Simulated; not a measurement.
# A computed series for ZrS2: response to strain

Consider ZrS$_{2}$ in the CdI2 type structure (space group P-3m1, No. 164; a = 3.635 Å, c = 5.720 Å; layered, stacked along the Cartesian z axis). Axes: x lies along a and z along c of the hexagonal cell.

Strains are applied to the cell and any free atomic positions relax; under biaxial strain the out-of-plane vector relaxes too; under stress the whole cell relaxes.

Level of theory: PBE-D3(BJ) (PAW; 420 eV plane waves; scalar-relativistic without spin-orbit coupling).

| change | width of the top valence band | band gap | shortest interatomic distance |
|---|---|---|---|
| base | 2.07 eV | 0.66 eV | 2.557 Å |
| biaxial strain +4.46 %, plane normal [001], relaxed out of plane | 1.96 eV | 0.89 eV | 2.591 Å |
| isotropic strain −0.76 % | 2.14 eV | 0.55 eV | 2.550 Å |
| isotropic strain −0.27 % | 2.09 eV | 0.62 eV | 2.554 Å |
| uniaxial strain ε_xx = −4.22 % | – | ___ | ___ |
| uniaxial strain ε_xx = +1.92 % | – | 0.71 eV | 2.555 Å |
| uniaxial strain ε_zz = −1.30 % | 2.13 eV | 0.59 eV | 2.555 Å |
| uniaxial strain ε_zz = +5.84 % | 1.83 eV | 0.91 eV | 2.561 Å |
| uniaxial stress, 8 GPa compression along z | 2.65 eV | 0.25 eV | 2.545 Å |
| uniaxial stress, 3 GPa compression along z | 2.38 eV | 0.44 eV | 2.552 Å |

What belongs in the blanks?


- uniaxial strain ε_xx = −4.22 %, band gap: 0.34 eV
- uniaxial strain ε_xx = −4.22 %, shortest interatomic distance: 2.532 Å

Gaps are Kohn–Sham eigenvalue differences; semilocal functionals usually give less than the measured gap. Stability under load was not tested beyond the relaxation. A zero or small gap of ZrS2 under uniaxial stress, 8 GPa compression along z can be the functional's error rather than a property of the material.
